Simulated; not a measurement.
A calculation on SrSnO3 (I4/mcm, No. 140; start mp-12867; another space group than a measured phase of this formula) returned lattice constant a 5.692 Å, lattice parameter c 8.293 Å, equilibrium volume per atom 13.43 Å³/atom.

Task: Which level of theory produced these numbers?
A) PBE-D3(BJ)
B) PBEsol
C) PBE
D) LDA

Result: A, PBE-D3(BJ)

The others give: PBE 5.734 Å, 8.336 Å, 13.71 Å³/atom; PBEsol 5.661 Å, 8.243 Å, 13.21 Å³/atom; LDA 5.601 Å, 8.168 Å, 12.81 Å³/atom.

Unless a cell is named, each level is at its own relaxed cell (LDA 12.81, PBE 13.71, PBE-D3(BJ) 13.43, PBEsol 13.21 Å³/atom).

Caveats: the relaxation could not lower the start's symmetry, so the cell can be a saddle point above a distorted one (PBE, PBEsol, LDA, PBE-D3(BJ)). The program's density-functional and Hartree–Fock values are scalar-relativistic unless marked +SOC, with PAW data made under PBE.

A start named mp-… is a Materials Project structure, which can be a computed phase never made.
